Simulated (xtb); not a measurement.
xtb 6.7.1, GFN2-xTB: Pt(Cp)(Me)3 ([CH3][Pt+]([CH3])[CH3].c1cc[cH-]c1), 23 atoms. The geometry is a generated start, not checked to be a minimum at this level.

```yaml
run_flags: --grad
method: GFN2-xTB
"--acc": 1 (default)
"--etemp (K)": 300 (default)
basis_functions: 56
valence_electrons: 56
```

```xyz
23

Pt     0.1614     0.0508     0.0153
C     -1.3887    -1.6347     0.3748
C     -1.3717    -1.3364    -1.0151
C     -1.8422    -0.0128    -1.1775
C     -2.0996     0.5262     0.1039
C     -1.8387    -0.4899     1.0622
H     -1.2239    -2.6086     0.8103
H     -1.2194    -2.0520    -1.8087
H     -2.0601     0.4676    -2.1197
H     -2.5922     1.4665     0.3020
H     -2.0699    -0.4361     2.1159
C      0.9620     1.2070     1.5247
H      0.8509     0.6475     2.4583
H      0.3684     2.1241     1.5874
H      2.0105     1.4825     1.4135
C      1.1431     1.2712    -1.3248
H      0.5982     2.2195    -1.3650
H      1.0841     0.7856    -2.3033
H      2.1871     1.4853    -1.1077
C      1.8666    -1.1085     0.1017
H      1.8801    -1.7406    -0.7904
H      1.7831    -1.7457     0.9867
H      2.8108    -0.5685     0.1558
```

Charge 0 and multiplicity 1 are set for this test and not shown to be the ground state.

One run each on 1 thread. Values of broydamp tried: 0.02, 0.05, 0.1, 0.2, 0.4 (default), 0.6, 0.8, 1.

Question: How does the count of SCC iterations change with broydamp, and where is it least?

Answer: Fewest SCC iterations, within one of each other: 0.2 with 14, 0.4 (default) with 13, 0.6 with 13, 0.8 with 14. The count rises to 20 at 0.02. All converge to one solution.

```csv
broydamp,SCC iterations,end
0.02,20,same solution
0.05,18,same solution
0.1,17,same solution
0.2,14,same solution
0.4 (default),13,same solution
0.6,13,same solution
0.8,14,same solution
1,15,same solution
```
